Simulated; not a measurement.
Consider ZnS in the zinc blende structure (space group F-43m, No. 216; a = 5.3567 Å).

Perturbation: Cd replaces 25.0 % of the Zn, ordered in a cell of 8 atoms (starting symmetry P-43m) and fully relaxed.

Levels (PAW): PBEsol (420 eV, no spin-orbit coupling); r2SCAN (500 eV, no spin-orbit coupling); HSE06 (420 eV, spin-orbit coupling left out).

At the geometry relaxed with PBEsol, these levels gave the following band gaps, in shuffled order: (a) 1.72 eV, (b) 3.03 eV, (c) 2.38 eV.

Q: Match each gap to its level.

A: (a) PBEsol; (b) HSE06; (c) r2SCAN.

Single points use the geometry relaxed with PBEsol. Each cell is one ordered arrangement of few atoms, which overstates ordering effects compared with a random alloy. No phonon test of stability was made.
